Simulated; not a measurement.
A set of cells, compared by their work function (top / bottom face where they differ).

Cell A: a slab of W (bcc, Im-3m) cut along (111), 21 atoms, hexagonal cell of 4.50 Å (17.6 Å²), symmetry P-3m1, 17.8 Å thick under 17 Å of vacuum, in-plane vectors held at the crystal's; planes from bottom to top: W × 21; all atoms within 0.5 Å of the crystal's sites, so no reconstruction; spin state with PBE: run without spin, k-point mesh 12×12×1.
```
CELL_PARAMETERS angstrom
      4.50262     0.00000     0.00000
      2.25131     3.89939     0.00000
      0.00000     0.00000    34.38188
ATOMIC_POSITIONS crystal
  W  0.33333 0.33333 0.24056
  W  0.66667 0.66667 0.26159
  W  0.00000 0.00000 0.28222
  W  0.33333 0.33333 0.31336
  W  0.66667 0.66667 0.33879
  W  0.00000 0.00000 0.36611
  W  0.33333 0.33333 0.39321
  W  0.66667 0.66667 0.42011
  W  0.00000 0.00000 0.44641
  W  0.33333 0.33333 0.47331
  W  0.66667 0.66667 0.50000
  W  0.00000 0.00000 0.52669
  W  0.33333 0.33333 0.55359
  W  0.66667 0.66667 0.57989
  W  0.00000 0.00000 0.60679
  W  0.33333 0.33333 0.63389
  W  0.66667 0.66667 0.66121
  W  0.00000 0.00000 0.68664
  W  0.33333 0.33333 0.71778
  W  0.66667 0.66667 0.73841
  W  0.00000 0.00000 0.75944
```

Cell B: a slab of W (bcc, Im-3m) cut along (211), 10 atoms, oblique cell of 5.28 × 7.12 Å (12.4 Å²), symmetry P2₁/m, 11.4 Å thick under 16 Å of vacuum, in-plane vectors held at the crystal's; planes from bottom to top: W × 10; all atoms within 0.5 Å of the crystal's sites, so no reconstruction; spin state with PBE: run without spin, k-point mesh 26×20×1.
```yaml
crystal:
  lattice:
    - [5.27979, 0.00000, 0.00000]
    - [-6.71974, 2.35142, 0.00000]
    - [0.00000, 0.00000, 27.69816]
  atoms:
    - { symbol: W, position: [0.83921, 0.83914, 0.33481] }
    - { symbol: W, position: [0.19318, 0.69307, 0.29509] }
    - { symbol: W, position: [0.16269, 0.16266, 0.42913] }
    - { symbol: W, position: [0.48905, 0.98900, 0.38275] }
    - { symbol: W, position: [0.50305, 0.50305, 0.52283] }
    - { symbol: W, position: [0.83029, 0.33028, 0.47717] }
    - { symbol: W, position: [0.84429, 0.84434, 0.61725] }
    - { symbol: W, position: [0.17064, 0.67067, 0.57087] }
    - { symbol: W, position: [0.14016, 0.14026, 0.70491] }
    - { symbol: W, position: [0.49412, 0.99420, 0.66519] }
```

Plane-wave PAW calculations with the program, its PAW set soft_1, cutoff 420 eV, 500 eV for r2SCAN. The structures are at rest with PBE, within the held lattices; other levels are single points on them. Neutral cells; Fermi-Dirac smearing of at most 0.10 eV in the solids, energies taken to zero width. The lattices are those relaxed with PBE, so at other levels the solids can be strained, which adds to the spread. Larger cells are relaxed from a start prepared with the learned potential CHGNet till forces fall under 0.03 eV/Å, which some starts already meet. No structure search was made; lower ones may exist. The runs are scalar-relativistic, without spin-orbit coupling. Values are for these cell sizes. A dispersion term ran beside these levels; it doesn't touch the electrons. Vacuum level less Fermi level; the slabs are metallic.

Task: Give the work function (top / bottom face where they differ) (eV) at the level PBE, cell by cell.

Result: 
```json
[
 {"system": "A", "PBE": "4.13"},
 {"system": "B", "PBE": "4.34"}
]
```

With PBE the top face's value of B exceeds that of A by 0.21 eV.

Task: Does the picture change with the functional?

Result: 
```
cell  r2SCAN
----  ------
A       4.18
B       4.37
```

With r2SCAN the top face's value of B exceeds that of A by 0.19 eV.
